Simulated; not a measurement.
The parent structure is AlAs in the zinc blende structure (space group F-43m, No. 216; a = 5.6765 Å). Axes: x, y, z lie along the cube axes.

Computed with DFT with r2SCAN, PAW potentials and a 500 eV plane-wave cutoff, no spin-orbit coupling, earlier PAW set.

Before the change:

```
Property                             Value
---------------------  -------------------
Pressure                          0.00 GPa
Valence-band top at Γ  0.00, 0.00, 0.00 eV
Band gap                           1.81 eV
```

Modification: strain tensor (xx, yy, zz, yz, xz, xy) = (+2.45, −0.88, −0.45, +0.47, +0.14, +0.77) %, atoms relaxed at fixed cell.

Question: Predict the new pressure, valence-band top at Γ and band gap.

Answer: The pressure (mean of the normal stresses, compression positive) goes from zero to -0.83 GPa; the valence-band top at Γ (three highest levels, from the VBM) becomes 0.00, -0.08, -0.24 eV (base: 0.00, 0.00, 0.00 eV); the band gap drops by 0.15 eV (1.81 eV → 1.66 eV).

Whether these cells are dynamically stable was not tested.
